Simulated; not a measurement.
The parent structure is Sn (space group I4_1/amd, No. 141; a = 5.833 Å, c = 3.158 Å).

The change: C takes the place of Sn on all its sites; the structure is relaxed again and turns into diamond (space group Fd-3m, No. 227; a = 3.554 Å).

Levels (PAW): PBEsol (420 eV, no spin-orbit coupling); r2SCAN (500 eV, scalar-relativistic without spin-orbit coupling); HSE06 (420 eV, no SOC).

One geometry, relaxed with PBEsol, under each level:

Notes on the quantities. hole mass: degenerate bands, along [100].

| level | band gap | lowest conduction level above the VBM at special points | electron mass | hole mass | pressure |
|---|---|---|---|---|---|
| PBEsol | 4.03 eV | X 4.63 eV; K 5.56 eV; U 5.56 eV; Γ 5.57 eV | 1.6 mₑ along k, 0.29 mₑ across (off the special points) | 0.29, 0.29, 0.52 mₑ (at Γ) | 0.00 GPa |
| r2SCAN | [?] | [?] | [?] | [?] | [?] |
| HSE06 | 5.31 eV | X 5.94 eV; K 6.93 eV; U 6.93 eV; Γ 7.01 eV | – | – | – |

### Question
Give the withheld r2SCAN results.

### Answer

- r2SCAN, band gap: 4.38 eV
- r2SCAN, lowest conduction level above the VBM at special points: X 5.05 eV; K 6.02 eV; U 6.02 eV; Γ 5.91 eV
- r2SCAN, electron mass: 1.6 mₑ along k, 0.27 mₑ across (off the special points)
- r2SCAN, hole mass: 0.28, 0.28, 0.47 mₑ (at Γ)
- r2SCAN, pressure: 2.50 GPa

Single points use the geometry relaxed with PBEsol. Their cutoffs differ, which shifts pressures a little. HSE06 gaps are upper bounds (no full band path). Masses are band curvatures over ±0.01 Å⁻¹ around the edge. Along k means along the line from Γ to the band edge. No phonon test of stability was made. On relaxing, C left the parent's β-Sn structure type for that of diamond. k-point labels follow each cell's own Brillouin zone.
